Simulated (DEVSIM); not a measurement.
System: CdTe p-i-n diode, at 300 K.

Layer 1 from the left is CdTe, thickness (μm) 0.770, Na (cm⁻³) 1.3e18, τn (s) 1.8e-8, τp (s) 1.8e-8. Layer 2 from the left is CdTe, thickness (μm) 3.90, Nd (cm⁻³) 6.2e12, τn (s) 1.8e-8, τp (s) 1.8e-8. Layer 3 from the left is CdTe, thickness (μm) 4.30, Nd (cm⁻³) 2.2e17, τn (s) 1.8e-8, τp (s) 1.8e-8.

Left contact: ohmic. Right contact: ohmic. Voltage is applied to the left contact. Recombination: SRH at mid-gap, Auger. Mobility is μmin + (μ − μmin)/(1 + (N/Nref)^α).

This is a model device: material constants are rounded textbook-type values typed into the input, and sizes, dopings and lifetimes were drawn at random. Values at 300 K.

CdTe: gap (eV) 1.5, affinity (eV) 4.28, permittivity 10.2, Nc (cm⁻³) 8e17, Nv (cm⁻³) 1.8e19, μn (cm²/Vs) 1000, μp (cm²/Vs) 80, μn,min 100, μp,min 10, Nref,n 1e17, Nref,p 1e17, αn 0.6, αp 0.6, Cn (cm⁶/s) 1e-30, Cp (cm⁶/s) 1e-30.

Simulated with DEVSIM: 1D drift-diffusion, Boltzmann statistics, complete ionisation; no tunnelling, impact ionisation, image-force lowering or self-heating.

Problem. What does the simulation give for the dark forward voltage at 100 A/cm², the potential step across the device at zero bias?

Solution. dark forward voltage at 100 A/cm² 1.285 V; potential step across the device at zero bias 1.399 V.
